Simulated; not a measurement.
The starting structures come from a database of crystals and need not be the phases stable at ambient conditions.

 Where the default PAW files enter, the runs use the earlier of the program's two default sets.

Given:

```xyz
10
Lattice="5.3790 0.0000 0.0000 -2.6895 4.6584 0.0000 2.6895 1.5528 4.7649" Properties=species:S:1:pos:R:3 pbc="T T T"
Zn     0.0000     3.1056     0.4592
Zn     5.3790     3.1056     4.3057
Sn     2.6895     4.6584     2.1436
Sn     2.6895     1.5528     2.6213
O      1.9092     2.9788     1.2179
O      3.4699     3.2324     3.5470
O     -0.8448     4.8224     1.2179
O      6.2238     1.3888     3.5470
O      4.3146     1.5156     1.2179
O      1.0644     4.6956     3.5470
```

Space group of this cell: R-3. The cell is taken as given; by PBEsol its mean pressure is -7.0 GPa.

Calculation: PBEsol (plane waves, PAW).

The current runs along the normal of the first two printed vectors; no spin-orbit coupling. Scaled by the factor s: the length along the current (ions clamped). Meshes 8×8×8 and 12×12 across the current in all rows.

```json
[
 {"s": "0.97", "mean pressure (GPa)": "-2.7", "slowest mid-gap decay constant κ (1/Å)": "?"},
 {"s": "1.00", "mean pressure (GPa)": "-7.0", "slowest mid-gap decay constant κ (1/Å)": "0.129"},
 {"s": "1.03", "mean pressure (GPa)": "-10.6", "slowest mid-gap decay constant κ (1/Å)": "0.118"}
]
```

Question: Take the slope of the slowest mid-gap decay constant κ against ln s from the two given rows, extrapolate to s = 0.97, and say what the run there gives.

Answer: Slope = (0.118 − 0.129) / ln 1.03 = -0.372 1/Å. The line gives 0.129 + (-0.372) × ln 0.97 = 0.140 1/Å. The run gives 0.139 1/Å, which agrees with the line within the rounding of the given values.
